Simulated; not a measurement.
**BAs: element substitutions**

Consider BAs in the zinc blende structure (space group F-43m, No. 216; a = 4.7679 Å).

Each row replaces one element on all its sites; cell and atoms are relaxed.

All numbers come from PBEsol, no SOC.

| variant | band gap | shortest interatomic distance |
|---|---|---|
| base | 1.08 eV | 2.065 Å |
| As → Ga | zero | 2.114 Å |
| As → Au | zero | [?] |
| As → P | 1.11 eV | 1.957 Å |

### Question
What belongs in the blanks?

### Answer

- As → Au, shortest interatomic distance: 2.131 Å

Whether these cells are dynamically stable was not tested. As relaxed here, GaB and AuB are hypothetical phases, not in the database extracts checked. All final runs are without spin polarisation.
